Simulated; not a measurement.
Consider CsBr in the CsCl type structure (space group Pm-3m, No. 221).

```xyz
2
Lattice="4.3890 0.0000 0.0000 0.0000 4.3890 0.0000 0.0000 0.0000 4.3890" Properties=species:S:1:pos:R:3 pbc="T T T"
Cs     0.0000     0.0000     0.0000
Br     2.1945     2.1945     2.1945
```

Cartesian axes are those of the cell as printed.

Level of theory: Kohn–Sham DFT with the PBE functional, run with PAW and 420 eV plane waves, without spin-orbit coupling.

Free-standing slabs (2 atom(s) a layer) normal to [110] with 15 Å of vacuum; in-plane cell held at bulk.

One change was made to it. Results:

The valence-band top at Γ (three highest levels, from the VBM) is 0.00, -0.05, -0.33 eV; the band gap falls by 0.53 eV (4.26 eV → 3.73 eV); the gap character amounts to direct at Γ; the excess energy per area of both faces (slab less bulk energy over the cell's area: twice a surface energy) is 0.25 J/m²; the shortest interatomic distance decreases by 0.059 Å, from 3.801 Å to 3.742 Å.

Problem. Which change produced these results?
A) 3 layers
B) 7 layers
C) 4 layers

Solution. A, 3 layers. For comparison, the band gap in the other runs: 7 layers gives 3.83 eV; 4 layers gives 3.81 eV.

Slab and bulk use different k-meshes, which limits the precision of the excess energy. Whether these cells are dynamically stable was not tested. Labels are those of the standard path for the cell's own space group.
